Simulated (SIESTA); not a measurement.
SIESTA run on SrAlGeH (P3m1, 4 atoms in the cell): self-consistent single point.

Method of the run: SIESTA with GGA PBEsol, numerical atomic orbitals DZP, PseudoDojo PBEsol standard norm-conserving potentials (rewritten from UPF to PSML).

The change in words: lattice scaled by 0.98. Reference geometry:
```
CELL_PARAMETERS angstrom
      4.26579     0.00000     0.00000
     -2.13289     3.69428     0.00000
      0.00000     0.00000     4.96727
ATOMIC_POSITIONS crystal
  Sr 0.33333 0.66667 0.00460
  Al 0.00000 0.00000 0.45805
  Ge 0.66667 0.33333 0.56130
  H  0.00000 0.00000 0.10525
```

Reference input (self-consistent single point, DFT, GGA PBEsol, numerical atomic orbitals DZP, PseudoDojo PBEsol standard norm-conserving potentials (rewritten from UPF to PSML)): XC.functional = GGA; XC.authors = PBEsol; potentials = PseudoDojo PBEsol standard; PAO.BasisSize = DZP; PAO.EnergyShift = 0.01 Ry; MeshCutoff = 400 Ry; kgrid.MonkhorstPack = 5 5 4; OccupationFunction = FD; ElectronicTemperature = 116.05 K; MaxSCFIterations = 150; SCF.Mixer.Method = Pulay; SCF.Mixer.Weight = 0.25. This run's input differs from it in these lines:

```diff
@@ -14,5 +14,5 @@
 %block LatticeVectors
-     8.061174805    0.000000000    0.000000000
-    -4.030587403    6.981183097    0.000000000
-     0.000000000    0.000000000    9.386779887
+     7.899950931    0.000000000    0.000000000
+    -3.949975466    6.841558792    0.000000000
+     0.000000000    0.000000000    9.199045045
 %endblock LatticeVectors
```

Log, with long lists cut:

```
        iscf     Eharris(eV)        E_KS(eV)     FreeEng(eV)     dDmax    Ef(eV) dHmax(eV)
   scf:    1    -3427.282495    -3435.346912    -3435.346912  1.581025 -4.695292  3.373361
   scf:    2    -3435.815311    -3435.591177    -3435.591177  0.073187 -4.233300  2.148246
   scf:    3    -3435.845398    -3435.741371    -3435.741371  0.111561 -4.270568  0.331198
   scf:    4    -3435.744082    -3435.743044    -3435.743044  0.011483 -4.428380  0.120257
   scf:    5    -3435.743283    -3435.743200    -3435.743200  0.004131 -4.411263  0.040289
   scf:    6    -3435.743233    -3435.743218    -3435.743218  0.001844 -4.426346  0.006189
   scf:    7    -3435.743221    -3435.743220    -3435.743220  0.000337 -4.422933  0.002105
   scf:    8    -3435.743220    -3435.743220    -3435.743220  0.000153 -4.421246  0.000172
   scf:    9    -3435.743220    -3435.743220    -3435.743220  0.000010 -4.421256  0.000064
SCF Convergence by DM+H criterion
max |DM_out - DM_in|         :     0.0000098350
max |H_out - H_in|      (eV) :     0.0000644399
SCF cycle converged after 9 iterations

Using DM_out to compute the final energy and forces

siesta: E_KS(eV) =            -3435.7432

siesta: E_KS - E_eggbox =     -3435.7432

siesta: Atomic forces (eV/Ang):
     1    0.000026   -0.000015    0.150639
     2   -0.000100    0.000058    0.198967
     3    0.000082   -0.000047   -0.221859
     4   -0.000008    0.000005   -0.129107
   Tot   -0.000001   -0.000000   -0.001360
   Max    0.221859
   Res    0.103348    sqrt( Sum f_i^2 / 3N )
   Max    0.221859    constrained

Stress tensor Voigt[x,y,z,yz,xz,xy] (kbar):      -64.60      -64.49      -48.51        0.00       -0.00        0.10
(Free)E + p*V (eV/cell)    -3433.0208
   [... lines left out ...]
siesta: FreeEng =     -3435.743220
   [... lines left out ...]
siesta:    -0.040323    0.000060   -0.000001
siesta:     0.000060   -0.040254    0.000001
siesta:    -0.000001    0.000001   -0.030276

siesta: Cell volume =         73.675926 Ang**3

siesta: Pressure (static):
siesta:                Solid            Molecule  Units
siesta:           0.00040245          0.00041346  Ry/Bohr**3
siesta:           0.03695110          0.03796174  eV/Ang**3
siesta:          59.20218768         60.82141999  kBar
```

The run converged in 9 iterations. Against the reference run the free energy goes up by 26.1 meV/atom, the pressure goes from 1.55 to 5.92 GPa, the largest force goes from 0.171 to 0.222 eV/Å and the gap on the mesh goes from 0.964 to 1.005 eV.

The starting cell comes from a database of computed structures (which also holds hypothetical and non-ambient phases and stackings), without a prior relaxation at this level. For this run, on top of that: lattice scaled by 0.98. Values carry the incompleteness of an atom-centred basis. The basis of the alkali or alkaline-earth atoms may lack their empty d shell, which can raise the gap. With a pressure of about 6 GPa the cell is away from its equilibrium volume at this level.
